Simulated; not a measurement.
TaS₂ in the CdI2 type structure (space group P-3m1, No. 164; layered, stacked along the Cartesian z axis)

Space group P-3m1 (No. 164); a = b = 3.2751 Å, c = 5.5881 Å, α = β = 90.00°, γ = 120.00°

| atom | site | symmetry | x | y | z |
|---|---|---|---|---|---|
| Ta | 1a | -3m. | 0.0000 | 0.0000 | 0.0000 |
| S | 2d | 3m. | 0.3333 | 0.6667 | 0.2774 |

Computed with plane-wave PAW DFT at the PBEsol-D3(BJ) level (unnamed code 420 eV), no SOC, earlier PAW set. k-mesh 16×16×9 (Γ-centred); smearing 0.05 eV (Fermi–Dirac).

| Property | Result |
|---|---|
| Volume per atom | 17.30 Å³ |
| Density | 7.84 g/cm³ |
| Band gap | zero |
| Total energy | -3860.563 eV/atom (σ→0; compares only within this code and set-up) |

The cell is the undistorted three-atom one, which can't show the charge-density wave that this polytype (1T) forms on cooling, so the zero gap doesn't describe the low-temperature phase. Dynamical stability was not tested. The final runs are not spin-polarised. An odd electron count without spin: TaS2.
